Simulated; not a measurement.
```xyz
32
Lattice="5.4218 0.0000 0.0000 0.0000 5.0182 0.0000 0.0000 0.0000 12.4668" Properties=species:S:1:pos:R:3 pbc="T T T"
Si     0.0151    -0.0644     0.0140
C     -0.0660     1.8020     0.0479
Si     3.5994     2.4446     0.0140
C      3.6805     4.3111     0.0479
Si     2.7259    -0.0644     1.5281
C      2.6449     1.8020     1.4942
Si     0.8886     2.4446     1.5281
C      0.9697     4.3111     1.4942
Al     0.0053    -0.0107     3.0750
N      0.0332     1.9267     3.0696
Al     3.6092     2.4984     3.0750
N      3.5813     4.4358     3.0696
Al     2.6928     0.0179     4.6545
N      2.7267     1.9288     4.6682
Al     0.9217     2.5270     4.6545
N      0.8878     4.4378     4.6682
Al    -0.0082     0.0165     6.2267
N      0.0080     1.9306     6.2142
Al     3.6227     2.5255     6.2267
N      3.6065     4.4396     6.2142
Al     2.7027     0.0165     7.7822
N      2.7189     1.9306     7.7947
Al     0.9118     2.5255     7.7822
N      0.8956     4.4396     7.7947
Al    -0.0180     0.0179     9.3544
N      0.0158     1.9288     9.3407
Al     3.6325     2.5270     9.3544
N      3.5987     4.4378     9.3407
Al     2.7162    -0.0107    10.9339
N      2.7441     1.9267    10.9393
Al     0.8983     2.4984    10.9339
N      0.8704     4.4358    10.9393
```

Calculation: PBE (plane waves to 420 eV, PAW). Spin–orbit coupling is left out; PBE gaps are too small against experiment. Its k-point mesh 5×5×2, Fermi–Dirac width 0.01 eV.

This cell holds two materials in layers. Name them, and give its gap.

A (11-20) superlattice of 2 layers of SiC and 6 of AlN (both in the wurtzite type), in-plane lattice that of AlN; the cell holds Si4C4Al12N12 (SiC held in this type, which need not be the stable form).
- strain of bulk SiC held on this lattice, in plane and along the normal = +1.24 and -1.11 %, then -0.13 %
- PBE gap of the superlattice over the mesh and listed points off it = 3.38 eV
